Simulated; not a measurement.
## Unnamed-code run on Li3N (P6mm, 4 atoms in the cell): self-consistent single point

Method of the run: PBE (plane waves, PAW; the unnamed code).

Input:

Unnamed-code input:
```yaml
crystal:
  lattice:
    - [1.81587500, -3.14518800, 0.00000000]
    - [1.81587500, 3.14518800, 0.00000000]
    - [0.00000000, 0.00000000, 3.85065000]
  atoms:
    - { symbol: Li, position: [0.33333300, 0.66666700, 0.00000000] }
    - { symbol: Li, position: [0.66666700, 0.33333300, 0.00000000] }
    - { symbol: Li, position: [0.00000000, 0.00000000, 0.51298500] }
    - { symbol: N, position: [0.00000000, 0.00000000, 0.00000000] }
basis:
  ecutwfc: 420.0 eV
kpoints:
  mp_grid: { grid: [8, 8, 7] }
hamiltonian:
  xc: pbe
  pseudopotentials: { kind: paw }
scf:
  occupations: { method: fermi_dirac, width: 0.01 eV }
output:
  forces: true
  eigenvalues: true
  stress: true
```

The program printed (abridged):

```
WARN the atoms were moved onto the symmetric positions of the space group found under crystal.symmetry.tolerance 1.0e-5 (fractional …
WARN dft: RAYON_NUM_THREADS=1 ignored (pool sized by the plan → 1); use --threads N
Pseudopotentials: kind: paw
Pseudopotential: Li, paw, valence charge 3
Pseudopotential: N, paw, valence charge 5
Crystal: 4 atoms, lattice volume = 43.984 Å³
Basis set: ecut = 420 eV, 841 PW (Γ), exchange–correlation on 50×50×54 points (8 copies of the dense FFT grid, shifted against one another)
Bands: 11, of which v1, the nominal top of the filled ones, is band 7 counted from 1 (6 counted from 0)
Symmetry: 12 space group operations
Space group: P6mm (ITA 183), of the structure as read, at distance tolerance 3.5e-5 Å
k-points: 40 of 448 (time reversal used)
Initial density: superposition of atomic densities (neutral atoms: chi_scale 0, normalization atom), corrected by the library's trained network
Initial wavefunctions: pseudopotential atomic-orbital guess
Eigensolver: davidson
Functional: x = pbe(κ = 0.804, μ = 0.2195149727645171), c = pbe(β = 0.06672455060314922)
SCF iter   1: F=—  HF=-999.576041 eV  |F-HF|=—  |Δ(HF+E_count)|=         —  Δρ=7.40e-4  dr2=1.38e-4  ethr=1.77e-3  ⟨swp⟩=4.7  Hψ=2322  notcnv=0
all-band conjugate gradients solve this SCF's bands
preconditioner: auto → none
SCF iter   2: F=—  HF=-999.575670 eV  |F-HF|=—  |Δ(HF+E_count)|=   3.71e-4  Δρ=6.14e-4  dr2=1.70e-4  ethr=9.84e-7  ⟨swp⟩=2.0  Hψ=1080  notcnv=0
SCF iter   3: F=—  HF=-999.575694 eV  |F-HF|=—  |Δ(HF+E_count)|=   2.35e-5  Δρ=2.52e-4  dr2=2.33e-5  ethr=9.84e-7  ⟨swp⟩=1.9  Hψ=537  notcnv=0
SCF iter   4: F=—  HF=-999.575630 eV  |F-HF|=—  |Δ(HF+E_count)|=   6.34e-5  Δρ=5.41e-5  dr2=1.14e-6  ethr=1.67e-7  ⟨swp⟩=2.0  Hψ=563  notcnv=0
iter 5 did not close the SCF: its close was put off for the readings that it lacked (scf_convergence_deferred on its scf_iter line)
SCF iter   5: F=-999.575631 eV  HF=-999.575631 eV  |F-HF|=3.04e-8  |Δ(HF+E_count)|=   3.40e-7  Δρ=1.01e-5  dr2=4.64e-8  ethr=8.16e-9  ⟨swp⟩=2.0  Hψ=566  notcnv=0
SCF iter   6: F=-999.575631 eV  HF=-999.575631 eV  |F-HF|=4.03e-9  |Δ(HF+E_count)|=   2.55e-9  Δρ=3.51e-6  dr2=5.57e-9  ethr=3.32e-10  ⟨swp⟩=1.9  Hψ=1256  notcnv=0
SCF 1 converged in 6 iterations: F = -999.575631 eV  dr2 = 5.57e-9
SCF converged after 6 iterations
Free energy (F): -999.575631 eV
Harris-Foulkes:  -999.575631 eV  (|F-HF|=4.03e-9)
Internal energy: -999.575631 eV  (E = F + TS)
E sigma→0 (E₀):  -999.575631 eV
Fermi energy:    2.970829 eV
--- Per-component energies (eV) ---
  E_band       = -261.341276
  E_kinetic    = 197.460190
  E_local      = -653.391398  (includes V_loc(G=0)·N_el)
  E_nonlocal   = -53.753357
  E_hartree    = 212.134261
  E_xc         = -93.534311
  E_vxc        = -119.497819  (∫ρ·V_xc dr)
  E_paw        = -189.905757  (= ΣΔE_a)
  E_vpaw       = -56.426446  (= ΣTr[D̂ρ^β])
  E_aug_tail   = 0.000143  (compensation charges beyond the density's cutoff)
  E_ewald      = -418.585403
  E_smearing   = -0.000000  (= −TS)
  E_closure    = 0.000000  (closes the sum)
  Σ components = -999.575631   (vs F -999.575631, Δ=0.00e0)
--- Forces (eV/Å), atoms counted from 1 ---
  atom   1  Li    -0.00000000    -0.00000000     0.06466148
  atom   2  Li     0.00000000     0.00000000     0.06466148
  atom   3  Li     0.00000000     0.00000000    -0.44347494
  atom   4  N     -0.00000000     0.00000000     0.31416368
  max |Σ_I F_I| component: 1.17e-5 eV/Å
--- Stress (GPa, compression-positive) ---
        0.140093       0.000000      -0.000000
        0.000000       0.140093       0.000000
        0.000000       0.000000       0.833615
  P = ⅓ Tr σ = 0.3713 GPa (3.713 kbar)
  The stress holds the Pulay correction. Without it, at fixed plane waves, as pw.x and ABINIT print it: P = 0.1687 GPa
--- Band table (eV; the first three rows and the last of 40) ---
  k-point 0: bands = ["-42.0789", "-41.7320", "-41.5514", "-9.0503", "0.8840", "2.2165", "2.2165", "3.5120", "9.7455", "9.7455", "10.7722"]
  k-point 1: bands = ["-42.0784", "-41.7319", "-41.5517", "-9.0618", "0.5616", "2.2542", "2.2542", "4.0785", "9.8705", "9.8705", "10.5222"]
  k-point 2: bands = ["-42.0772", "-41.7318", "-41.5524", "-9.0875", "0.0632", "2.3425", "2.3425", "5.2261", "9.9325", "10.1924", "10.1924"]
  k-point 39: bands = ["-41.9265", "-41.8791", "-41.5512", "-9.0477", "1.0181", "1.2017", "1.9782", "4.4385", "5.7366", "11.2307", "12.8686"]
```

The run converged in 6 iterations.

The starting cell has typed, rounded lattice constants, without a prior relaxation at this level. Its lattice was rescaled by up to half a per cent. One atom was moved a little off its site on purpose. The unnamed code's pressure includes its estimate of the finite-basis (Pulay) stress.
